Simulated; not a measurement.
Start from CsSnI₃ in the cubic perovskite structure (space group Pm-3m, No. 221; a = 6.131 Å). Axes: x, y, z lie along the cube axes.

Computed with PBEsol, PAW, 420 eV (no spin-orbit coupling).

Modification: the cell is stretched by 3.00 % along z with no lateral relaxation, atoms relaxed at fixed cell.

Task: Predict the stress tensor and what it implies for the stiffness.

Result: Stress of the strained cell less that of the base (GPa, compression positive):
```
  -0.14    0.00    0.00
   0.00   -0.14    0.00
   0.00    0.00   -1.12
```

Then −Δσ_ii/ε with ε = 0.0300 gives secant stiffness values (nonlinear terms included at this strain): C33 ≈ 37 GPa.

As a check, the harmonic strain energy −½ V₀ Δσ:ε is 4.8 meV/atom; the computed energy rise is 5.1 meV/atom.

Whether these cells are dynamically stable was not tested. Many cubic perovskites are stable only at high temperature; tilts and polar distortions were not tested.
